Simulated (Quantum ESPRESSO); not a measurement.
# How far to go with the plane-wave cutoff: SnO2 (Cmm2, 6 atoms in the cell)

```xyz
6
Lattice="3.3416 3.3416 0.0000 -3.3416 3.3416 0.0000 0.0000 0.0000 3.1804" Properties=species:S:1:pos:R:3 pbc="T T T"
Sn     0.0000     0.0000     0.0500
Sn     0.0000     3.3416     1.5902
O      0.0000     2.0518     0.0000
O      2.0518     3.3416     1.5902
O     -2.0518     3.3416     1.5902
O      0.0000     4.6315     0.0000
```

Method: PBE, GBRV 1.5 ultrasoft (PBE) pseudopotentials (plane waves; Quantum ESPRESSO).

Base settings: ecutwfc = 40 Ry; ecutrho = 200 Ry; occupations = smearing; smearing = fermi-dirac; degauss = 0.000734986 Ry; potentials = {Sn: sn_pbe_v1.4.uspp.F.UPF, O: o_pbe_v1.2.uspp.F.UPF}; K_POINTS = automatic 2 2 3 0 0 0; conv_thr = 1e-10 Ry; mixing_beta = 0.7.

Moved along: ecutrho, in the base's ratio to ecutwfc, which is low for ultrasoft pseudopotentials.

The second cell is the first with its lattice scaled by 0.98.

The mesh stays at the base's, so the ladder's end is converged at best in this setting alone.

Only quantities that move along the ladder and can be compared are tabulated; the gap is left out on so coarse a mesh.

The count of work is k-points × plane waves × bands × iterations; it is no time. Core times come from one kind of shared machine, to one figure; runs under 30 s give none.

The starting cell has typed, rounded lattice constants, without a prior relaxation at this level. Its lattice was rescaled by up to half a per cent. One atom was moved a little off its site on purpose. In the base run, with a pressure of about 13 GPa the cell is away from its equilibrium volume at this level. In the base run, forces exceed 1 eV/Å.

Steps (ecutwfc): 14 Ry; 16 Ry; 18 Ry; 20 Ry; 22 Ry; 24 Ry; 28 Ry; 32 Ry; 36 Ry; 40 Ry; 44 Ry; 48 Ry; 54 Ry; 60 Ry; 70 Ry; 80 Ry; 96 Ry.

**Question.** What is the coarsest ecutwfc that holds the free energy within 5 meV/atom?

**Answer.** Not settled: the last two steps still differ by 4.3 meV/atom, over half the tolerance, so the ladder does not show it.

**Question.** Do the forces approach the last step's steadily as ecutwfc rises?

**Answer.** No: the largest difference falls to 0.001 eV/Å at 40 Ry, rises again to 0.005 eV/Å at 48 Ry, and then falls once more.

**Question.** What is the coarsest ecutwfc that holds the pressure within 0.5 GPa?

**Answer.** Not settled: the last two steps still differ by 0.36 GPa, over half the tolerance, so the ladder does not show it.

```csv
ecutwfc,free energy less the last step's (meV/atom),energy of the compressed cell less the first (meV/atom),pressure (GPa),largest difference of a force vector from the last step's (eV/Å),count of work / last,core time / last (rough)
14 Ry,10244.41,243.99,-266.43,0.489,0.048,–
16 Ry,6489.86,236.72,-171.89,0.536,0.064,–
18 Ry,4501.77,-20.11,-127.10,0.293,0.068,–
20 Ry,3005.49,34.61,-94.35,0.235,0.089,–
22 Ry,2042.74,58.65,-72.36,0.153,0.10,–
24 Ry,1266.80,61.58,-49.94,0.113,0.12,–
28 Ry,464.28,87.99,-18.24,0.016,0.16,–
32 Ry,158.24,89.60,1.50,0.006,0.19,–
36 Ry,77.53,91.55,10.93,0.002,0.21,–
40 Ry,69.01,92.11,13.05,0.001,0.27,–
44 Ry,63.03,91.73,11.93,0.002,0.31,–
48 Ry,46.11,91.80,11.03,0.005,0.35,–
54 Ry,21.23,91.90,11.72,0.004,0.43,0.7
60 Ry,12.68,91.74,12.83,0.002,0.50,–
70 Ry,10.76,91.76,12.78,0.001,0.62,0.7
80 Ry,4.25,91.70,12.62,0.000,0.70,0.7
96 Ry,0.00,91.71,12.98,0.000,1.0,1
```

At the lowest cutoff the pressure lies 279 GPa under the last step's, the usual sign of Pulay stress in an incomplete plane-wave basis.
